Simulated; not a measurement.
**Worked example: self-consistent single point of MgSe (F-43m, 2 atoms in the cell) in the unnamed code**

Method of the run: PBEsol, PAW files made with PBE (plane waves; the unnamed code).

This input was run:

Unnamed-code input:
```yaml
crystal:
  lattice:
    - [0.00000000, 2.96893000, 2.96893000]
    - [2.96893000, 0.00000000, 2.96893000]
    - [2.96893000, 2.96893000, 0.00000000]
  atoms:
    - { symbol: Mg, position_ang: [0.00000000, 0.00000000, 0.00000000] }
    - { symbol: Se, position_ang: [1.48446500, 1.48446500, 1.48446500] }
basis:
  ecutwfc: 420.0 eV
kpoints:
  mp_grid: { grid: [7, 7, 7] }
hamiltonian:
  xc: pbesol
  pseudopotentials: { paw: { folder: ./paw }, kind: paw }
scf:
  occupations: { method: fixed }
output:
  forces: true
  eigenvalues: true
  stress: true
```

Log, with long lists cut:

```
Pseudopotentials: kind: paw
Pseudopotential: Mg, paw, valence charge 10
Pseudopotential: Se, paw, valence charge 16
Crystal: 2 atoms, lattice volume = 52.340 Å³
Basis set: ecut = 420 eV, 965 PW (Γ), exchange–correlation on 60×60×60 points (8 copies of the dense FFT grid, shifted against one another)
Bands: 17, of which v1, the nominal top of the filled ones, is band 13 counted from 1 (12 counted from 0)
Symmetry: 24 space group operations
Space group: F-43m (ITA 216), of the structure as read, at distance tolerance 3.7e-5 Å
k-points: 20 of 343 (time reversal used)
PAW frozen core: Mg, regenerated for the run's functional, and the local potential with it
PAW frozen core: Se, regenerated for the run's functional, and the local potential with it
Initial density: superposition of atomic densities (chi_scale 0.1, normalization cell, long waves kept (reshape's long-wave potential 0.00 eV rms))
Initial wavefunctions: pseudopotential atomic-orbital guess
Eigensolver: davidson
Functional: x = pbesol(κ = 0.804, μ = 0.12345679012345678), c = pbesol(β = 0.046)
SCF iter   1: F=—  HF=-7338.906152 eV  |F-HF|=—  |Δ(HF+E_count)|=         —  Δρ=4.27e-2  dr2=6.78e-1  ethr=3.10e-3  ⟨swp⟩=5.0  Hψ=1575  notcnv=0  defer=35
all-band conjugate gradients solve this SCF's bands
preconditioner: auto → none
SCF iter   2: F=—  HF=-7338.694100 eV  |F-HF|=—  |Δ(HF+E_count)|=   2.12e-1  Δρ=1.61e-2  dr2=9.99e-2  ethr=2.61e-3  ⟨swp⟩=2.0  Hψ=708  notcnv=0  defer=13
SCF iter   3: F=—  HF=-7338.692078 eV  |F-HF|=—  |Δ(HF+E_count)|=   2.02e-3  Δρ=4.03e-3  dr2=6.67e-3  ethr=3.84e-4  ⟨swp⟩=3.0  Hψ=626  notcnv=0  defer=35
SCF iter   4: F=—  HF=-7338.691852 eV  |F-HF|=—  |Δ(HF+E_count)|=   2.26e-4  Δρ=7.45e-4  dr2=3.17e-4  ethr=2.57e-5  ⟨swp⟩=2.8  Hψ=648  notcnv=0  defer=35
SCF iter   5: F=—  HF=-7338.692034 eV  |F-HF|=—  |Δ(HF+E_count)|=   1.82e-4  Δρ=1.55e-4  dr2=7.91e-6  ethr=1.22e-6  ⟨swp⟩=2.0  Hψ=644  notcnv=0  defer=36
SCF iter   6: F=—  HF=-7338.692047 eV  |F-HF|=—  |Δ(HF+E_count)|=   1.32e-5  Δρ=2.65e-5  dr2=3.38e-7  ethr=3.04e-8  ⟨swp⟩=2.0  Hψ=420  notcnv=0  defer=13
SCF iter   7: F=-7338.692047 eV  HF=-7338.692047 eV  |F-HF|=5.82e-9  |Δ(HF+E_count)|=   1.08e-7  Δρ=3.59e-6  dr2=5.45e-9  ethr=3.85e-10  ⟨swp⟩=7.0  Hψ=1773  notcnv=0
SCF 1 converged in 7 iterations: F = -7338.692047 eV  dr2 = 5.45e-9
SCF converged after 7 iterations
Free energy (F): -7338.692047 eV
Harris-Foulkes:  -7338.692047 eV  (|F-HF|=5.82e-9)
Internal energy: -7338.692047 eV  (E = F + TS)
E sigma→0 (E₀):  -7338.692047 eV
Fermi energy:    3.901417 eV
--- Per-component energies (eV) ---
  E_band       = -778.776015
  E_kinetic    = 182.103976
  E_local      = -4726.402672  (includes V_loc(G=0)·N_el)
  E_nonlocal   = -157.550461
  E_hartree    = 2140.075482
  E_xc         = -111.388493
  E_vxc        = -125.114385  (∫ρ·V_xc dr)
  E_paw        = -2376.336491  (= ΣΔE_a)
  E_vpaw       = -231.964117  (= ΣTr[D̂ρ^β])
  E_aug_tail   = -0.000554  (compensation charges beyond the density's cutoff)
  E_ewald      = -2290.260149
  E_core_change = 1.067314  (= ΣΔE_core)
  E_smearing   = -0.000000  (= −TS)
  E_closure    = 0.000000  (closes the sum)
  Σ components = -7338.692047   (vs F -7338.692047, Δ=0.00e0)
--- Forces (eV/Å), atoms counted from 1 ---
  atom   1  Mg     0.00000000    -0.00000000     0.00000000
  atom   2  Se    -0.00000000     0.00000000     0.00000000
  max |Σ_I F_I| component: 2.14e-16 eV/Å
--- Stress (GPa, compression-positive) ---
       -0.022404      -0.000000      -0.000000
       -0.000000      -0.022404       0.000000
       -0.000000       0.000000      -0.022404
  P = ⅓ Tr σ = -0.0224 GPa (-0.224 kbar)
  The stress holds the Pulay correction. Without it, at fixed plane waves, as pw.x and ABINIT print it: P = -0.0301 GPa
--- Band table (eV; the first three rows and the last of 20) ---
  k-point 0: bands = ["-70.0774", "-41.6825", "-41.6825", "-41.6825", "-41.6780", "-41.6780", "-37.0200", "-37.0200", "-37.0200", "-7.7425", "3.9014", "3.9014", "3.9014", "6.4192", "10.9816", "10.9816", "10.9816"]
  k-point 1: bands = ["-70.0774", "-41.6824", "-41.6824", "-41.6824", "-41.6780", "-41.6780", "-37.0203", "-37.0200", "-37.0200", "-7.6466", "2.9317", "3.8237", "3.8237", "7.3297", "10.7846", "11.1946", "11.1946"]
  k-point 2: bands = ["-70.0773", "-41.6824", "-41.6824", "-41.6823", "-41.6780", "-41.6780", "-37.0211", "-37.0202", "-37.0202", "-7.4141", "1.5882", "3.6642", "3.6642", "8.0692", "11.1592", "11.1592", "11.1959"]
  k-point 19: bands = ["-70.0773", "-41.6823", "-41.6822", "-41.6821", "-41.6780", "-41.6780", "-37.0216", "-37.0210", "-37.0206", "-6.9984", "1.3596", "1.9033", "2.7517", "8.7899", "10.5845", "11.7852", "12.0882"]
```

The run converged in 7 iterations.

The starting cell comes from a database of computed structures (which also holds hypothetical and non-ambient phases and stackings), without a prior relaxation at this level. The unnamed code's pressure includes its estimate of the finite-basis (Pulay) stress.
